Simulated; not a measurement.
CdSiP2: pressure series

The reference is CdSiP2 in the chalcopyrite structure (space group I-42d, No. 122).

```
CdSiP2
1.0
   -2.82216     2.82216     5.25016
    2.82216    -2.82216     5.25016
    2.82216     2.82216    -5.25016
Cd Si P
2 2 4
Direct
  0.75000   0.25000   0.50000
  0.00000   0.00000   0.00000
  0.25000   0.75000   0.50000
  0.50000   0.50000   0.00000
  0.16769   0.12500   0.54269
  0.58231   0.62500   0.45731
  0.37500   0.83231   0.95731
  0.87500   0.41769   0.04269
```

Cell and atoms are relaxed at each pressure.

Calculations: unnamed code, PBEsol, PAW, cutoff 420 eV, scalar-relativistic without spin-orbit coupling, earlier PAW set.

| P (GPa) | V (Å³/atom) |
|---|---|
| -2.00 | 21.451 |
| -0.99 | 21.167 |
| 0.89 | 20.688 |
| 2.09 | 20.413 |
| 4.50 | 19.913 |
| 9.00 | 19.125 |
| 15.00 | 18.276 |
| 22.50 | 17.416 |

A third-order Birch–Murnaghan fit to these points gives V₀ = 20.91 Å³/atom, B₀ = 84 GPa and B₀′ = 4.2. At pressure 22.5 GPa the volume is 83.3 % of V₀.

Between the base and pressure 9 GPa the gap moves from 1.24 eV to 0.99 eV, a mean slope of -28 meV/GPa.

Load acts through the strain it causes; cell and atoms are relaxed under it. Stability against distortions was not tested. Competing high-pressure phases were not computed.
